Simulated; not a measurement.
A calculation on LiAlO₂ (R-3m, No. 166, 4 atoms in the cell; start mp-8001; the layered α phase) returned lattice constant a 2.772 Å, lattice parameter c 13.940 Å, cohesive energy 6.44 eV/atom.

Problem. Which level of theory produced these numbers?
(A) r²SCAN
(B) r²SCAN+rVV10
(C) PBE-D3(BJ)
(D) LDA

Solution. D, LDA

The others give: r²SCAN+rVV10 2.791 Å, 14.099 Å, 5.78 eV/atom; PBE-D3(BJ) 2.799 Å, 14.097 Å, 5.78 eV/atom; r²SCAN 2.796 Å, 14.157 Å, 5.69 eV/atom.

Unless a cell is named, each level is at its own relaxed cell (LDA 7.73, PBE-D3(BJ) 7.97, r²SCAN 7.99, r²SCAN+rVV10 7.93 Å³/atom).

Caveats: the relaxation could not lower the start's symmetry, so the cell can be a saddle point above a distorted one (r²SCAN+rVV10, PBE-D3(BJ), r²SCAN, LDA). The program's density-functional and Hartree–Fock values are scalar-relativistic unless marked +SOC, with PAW data made under PBE.

A start named mp-… is a Materials Project structure, which need not be a measured phase.
